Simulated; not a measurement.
**CdO (model structure, started from the litharge type, P4/nmm, No. 129, 4 atoms in the cell): properties by level of theory**

| level (code) | equilibrium lattice constant a (Å) | c axis length (Å) | formation enthalpy (eV/atom) |
|---|---|---|---|
| PBE | ___ | ___ | -0.730 |
| PBEsol | ___ | 3.148 | -0.759 |
| PBE-D3(BJ) | 4.191 | 3.167 | ___ |

From the litharge-type start, the levels relaxed to differently shaped structures of the same symmetry: under PBE to an open one with less puckered layers (Cd at z = 0.146, O at z = 0), under PBEsol and PBE-D3(BJ) to denser ones with strongly puckered layers (Cd at z = 0.265 and 0.269). These may be separate minima, so the rows don't compare the functionals on one structure.

### Question
Complete the blanks.

### Answer

- PBE, equilibrium lattice constant a (Å): 4.351
- PBE, c axis length (Å): 3.682
- PBEsol, equilibrium lattice constant a (Å): 4.161
- PBE-D3(BJ), formation enthalpy (eV/atom): -0.765

The program's density-functional and Hartree–Fock values are scalar-relativistic unless marked +SOC, with PAW data made under PBE.

Static lattice: no zero-point or thermal effects.

A model structure was made by putting elements into a prototype or built by hand; it is no filed structure, need not be a known phase, and can be a saddle point held by its symmetry.
